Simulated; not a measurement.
Band offset of ZnS/ZnSe (001) on ZnS by the potential line-up, from a (001) superlattice of 10 double layers of ZnS and 4 of ZnSe (both in the zinc blende type), in-plane lattice that of ZnS; the cell holds Zn14S10Se4. Offsets are the edge of ZnSe less that of ZnS.

Values marked by level come from PBE (plane waves to 420 eV, PAW); r2SCAN (plane waves to 500 eV, PAW); HSE06 (plane waves to 420 eV, PAW). Geometries and values that name no level are of the first. Scalar-relativistic, without spin–orbit coupling; PBE gaps are too small against experiment. Its k-point mesh 6×6×1, Fermi–Dirac width 0.01 eV. HSE06 ran on meshes of its own (5×5×4); its edges and gaps are taken over the mesh and over extra points off it, mostly where PBE has its edges.

```tsv
quantity (eV)	ZnS	ZnSe
valence edge over the bulk's mean potential (HSE06)	1.463	1.304
conduction edge over the same (HSE06)	4.689	3.562
```

In the superlattice the mean electrostatic potential energy in ZnSe lies +0.906 eV against that in ZnS (PBE).

Question: Work out the offsets.

Answer: Valence: 1.304 − (1.463) + (+0.906) = +0.75 eV. Conduction: 3.562 − (4.689) + (+0.906) = -0.22 eV.
